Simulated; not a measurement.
Starting structure for a constructed model of the (111) surface of fcc Rh, (√3x√3)R30° layer of Sb, one a cell, on the site that continues the host's stacking (bottom of the slab: a bare face, its two planes held).

```xyz
19
Lattice="4.0623 2.3454 0.0000 -4.0623 2.3454 0.0000 0.0000 0.0000 30.0000" Properties=species:S:1:pos:R:3 pbc="T T T"
Rh    -2.7082     1.5636     8.2329
Rh     0.0000     1.5636     8.2329
Rh     2.7082     1.5636     8.2329
Rh    -1.3541     0.7818    10.4442
Rh     1.3541     0.7818    10.4442
Rh     0.0000     3.1272    10.4442
Rh     0.0000     0.0000    12.6554
Rh    -1.3541     2.3454    12.6554
Rh     1.3541     2.3454    12.6554
Rh    -2.7082     1.5636    14.8667
Rh     0.0000     1.5636    14.8667
Rh     2.7082     1.5636    14.8667
Rh    -1.3541     0.7818    17.0779
Rh     1.3541     0.7818    17.0779
Rh     0.0000     3.1272    17.0779
Rh     0.0000     0.0000    19.2892
Rh    -1.3541     2.3454    19.2892
Rh     1.3541     2.3454    19.2892
Sb    -2.7082     1.5636    21.7671
```

The numbers are results of PBE (plane waves to 420 eV, PAW), not measurements.

Model: 19-atom slab, 13.5 Å thick at the start with caps and adatoms (thin: gaps and levels are the slab's own), 9x9x1 mesh, Fermi-Dirac 0.1 eV, dipole correction, 6 atoms held, the rest relaxed; symmetry of the start imposed; no spin, no spin-orbit, no U. Held atoms (counted from 1): 1, 2, 3, 4, 5, 6.

Q: Which atoms move most when this structure relaxes, how far, and what energy is gained?

A: the energy falls by 0.81 eV. It is one candidate, not shown to be the stable structure of the face. Moves over a fifth of the largest (Å, atoms counted from 1):

```tsv
atom	Δx	Δy	Δz
Sb19	0.00	0.00	-0.43
```

Path of the relaxation:

```json
[
 {"step": "1", "E − E_final (eV)": "0.811", "largest force component (eV/Å)": "3.035"},
 {"step": "2", "E − E_final (eV)": "0.215", "largest force component (eV/Å)": "1.964"},
 {"step": "3", "E − E_final (eV)": "0.031", "largest force component (eV/Å)": "0.542"},
 {"step": "4", "E − E_final (eV)": "0.010", "largest force component (eV/Å)": "0.160"},
 {"step": "5", "E − E_final (eV)": "0.000", "largest force component (eV/Å)": "0.031"},
 {"step": "6", "E − E_final (eV)": "0.000", "largest force component (eV/Å)": "0.006"}
]
```
